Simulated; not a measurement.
# Nb on the Hf site (metastable polar orthorhombic HfO2 host)

Method: PBE, PAW (plane waves to 420 eV). Cell: 96 sites, 2×2×2 repeats of a cell of 12 atoms; final energies on a 2×2×2 shifted mesh. Site at the start: the Hf site. Energies of charged states are corrected for periodic images (point charge plus alignment at distant sites). Dielectric constants: PBE linear response of the host. Host gap at this level: 4.36 eV. A cell of this size leaves errors of a few tenths of an eV. The semilocal functional narrows the gap, so deep levels can fall outside it. Spin–orbit coupling is left out, which matters for these heavy elements. Each state is the lowest found from its start.

Formation energies E_f are given with the Fermi level at the valence-band maximum. Chemical conditions: O-rich (Δμ(Hf) = -10.30 eV, Δμ(Nb) = -9.27 eV, bounded by Nb2O5 (C2/c); only phases computed here count, gases as isolated molecules at 0 K). Reference phases: Hf: hcp Hf, Nb: bcc Nb.

Charges with a result: +2, +1, 0, −1. Others weren't obtained, and one of them could lie lower, also by skipping a charge.

```tsv
charge	moment (μB)	point group	largest move off a lattice site (Å)	image correction with alignment (eV)	E_f, O-rich (eV)	above the lowest spin state (eV)
+2*	1.0	C1	0.13	–	–	0.00
+1	not spin-polarised	C1	0.14	-0.04	-0.59	0.00
0	1.0	C1	0.07	0.00	2.41	0.00
−1	2.0	C1	0.09	0.18	5.82	0.00
−1	not spin-polarised	C1	0.25	0.17	6.38	0.57
```

* At this level the carrier isn't localised at the defect: at charge +2 holes occupy the valence band. Such a state is shallow or no state of the defect, and this cell gives it no level.

Point groups are those of the whole cell at tolerances of 0.03 and 0.1 Å ("near" where only the looser one holds); none is given for unsettled states.

Transition levels above the valence-band maximum: ε(+1/0) = 3.00 eV; ε(0/−1) = 3.40 eV. On the lower envelope of the bound states, inside the gap: (+1/0) at 3.00 eV; (0/−1) at 3.40 eV.

Flagged in the runs: a host whose relaxation on this sampling wasn't shown to rest, a strain field that reaches the edge of the cell.

All states together cost roughly 9 core-hours.
